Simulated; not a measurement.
We consider cubic perovskite CsPbF3, described by PBE0 (PAW).

Settings: plane-wave cutoff 460 eV, 6×6×6 k mesh, Fermi–Dirac smearing 0.01 eV, scalar-relativistic PAW data made under PBE.

Properties against volume:

```tsv
V (Å³/atom)	P (GPa)	direct gap at Γ (eV)	smallest gap on the k mesh (eV)
21.872	2.45	10.947	4.326
22.447	1.14	10.784	4.466
23.146	-0.21	10.596	4.621
23.598	-0.96	10.479	4.713
24.174	-1.81	10.337	4.822
```

The fundamental gap (4.60 eV at the equilibrium volume, on the SCF mesh) lies elsewhere than Γ–Γ.

Note: the relaxation could not lower the start's symmetry, so the cell can be a saddle point above a distorted one; the volume lies 6 % above that of the published cell.

Spin–orbit coupling is not included; with these elements it can move the gap by several tenths of an eV or more.
